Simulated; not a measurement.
Start from CaF2 in the fluorite structure (space group Fm-3m, No. 225; a = 5.511 Å). Axes: x, y, z lie along the cube axes.

Calculations: PBE (PAW; 420 eV plane waves; no SOC).

Base values:

```
Property    Value
--------  -------
Band gap  7.14 eV
```

Now apply this change: the symmetric strain tensor [-0.0072 0.0024 -0.0078; 0.0024 -0.0090 0.0046; -0.0078 0.0046 0.0034], atoms relaxed at fixed cell.

Problem. What does the calculation give for the energy relative to the base, band gap and stress after the change?

Solution. The energy rises by 1.5 meV/atom; the band gap increases by 0.05 eV (7.14 eV → 7.19 eV); the stress (xx, yy, zz, yz, xz, xy; compression positive) comes out as (1.39, 1.60, 0.16, -0.28, 0.48, -0.16) GPa.

Stability against distortions was not tested. The base started in Pca2_1 and relaxed to Fm-3m at this level.
